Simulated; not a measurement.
For NaIO3 (Pnma, No. 62), LDA (plane waves, PAW) gives:

- equilibrium volume per atom: 13.30 Å³/atom
- enthalpy of formation: -1.149 eV/atom

Q: What does r²SCAN-D4 (PAW) give for the same quantities?

A: 
- equilibrium volume per atom: 14.48 Å³/atom (rises by 8.9 %)
- formation enthalpy: -0.994 eV/atom (moves by +0.155 eV/atom)

For comparison: formation enthalpy -0.999 eV/atom (measured, 298 K, copied from a table, unchecked, not corrected to a static lattice; as tabulated in the CRC Handbook).

Changes are worked out from the printed values.

Unless a cell is named, each level is at its own relaxed cell (LDA 13.30, r²SCAN-D4 14.48 Å³/atom).

Levels without +SOC leave out spin–orbit coupling, which shifts energies and cells of such heavy elements.

Caveats: the relaxation could not lower the start's symmetry, so the cell can be a saddle point above a distorted one (LDA, r²SCAN-D4). In one of the r²SCAN-D4 relaxations behind the formation enthalpy (which include the elemental references), a distance lies near a switch of the dispersion term, which can move that cell. The program's density-functional and Hartree–Fock values are scalar-relativistic unless marked +SOC, with PAW data made under PBE.
